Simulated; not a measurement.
Relaxed 16-atom cells of (Mo,W) in the body-centred cubic type, of low symmetry and near-random order, with the end members in the same type and cell. Here −b is the interaction parameter Ω of a regular solution. Left out are ordered and sheared cells and those that changed their type; one cell stands for each fraction.

Computed with PBE (plane waves to 420 eV, PAW). Scalar-relativistic, without spin–orbit coupling; the runs are not spin-polarised.

```json
[
 {"cell": "Mo", "fraction of W": "0", "mixing enthalpy (meV a mixed site)": "0"},
 {"cell": "Mo3W", "fraction of W": "0.2500", "mixing enthalpy (meV a mixed site)": "-2"},
 {"cell": "MoW", "fraction of W": "0.5000", "mixing enthalpy (meV a mixed site)": "-2"},
 {"cell": "MoW3", "fraction of W": "0.7500", "mixing enthalpy (meV a mixed site)": "-2"},
 {"cell": "W", "fraction of W": "1", "mixing enthalpy (meV a mixed site)": "0"}
]
```

Problem. Does y = y0 + (y1 − y0) x − b x (1 − x), with y0 and y1 the end rows describe these rows, with x the second column and y the third?

Solution. The values span 2 only, too little against rounding and scatter for a fit to tell much.
